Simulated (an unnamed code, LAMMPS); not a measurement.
# Si well of 8 atomic layers along [001] in random Si0.5Ge0.5, Ge share that oscillates in the well

Cell 16.85 × 16.85 × 44.46 Å, Si353Ge223, 576 atoms. Prepared with Tersoff's 1989 multicomponent potential (SiCGe.tersoff) (LAMMPS): minimisation of the atoms in a fixed cell. 

That structure was relaxed on with PBE, support functions at accuracy medium on the grid of 370 eV (unnamed code). Basis: localised support functions (accuracy medium) on a full density matrix. k-points: zone centre alone; occupations: Fermi-Dirac, 0.010 eV; spin polarisation not allowed. Scalar-relativistic, no spin-orbit coupling.

Q: What does DFT change in the classical structure, with the cell held fixed?

A: The energy falls by 0.5 meV an atom over 3 steps; atoms move by 0.014 Å root mean square, 0.03 Å at most. The fixed cell hides the difference in lattice constant: it is under a tension of 3.5 GPa with the classical potential and 1.0 GPa with PBE.
```tsv
quantity	classical minimum	after DFT steps
4-fold atoms (%)	100.0	100.0
spread of bond angles (°)	1.1	1.3
```
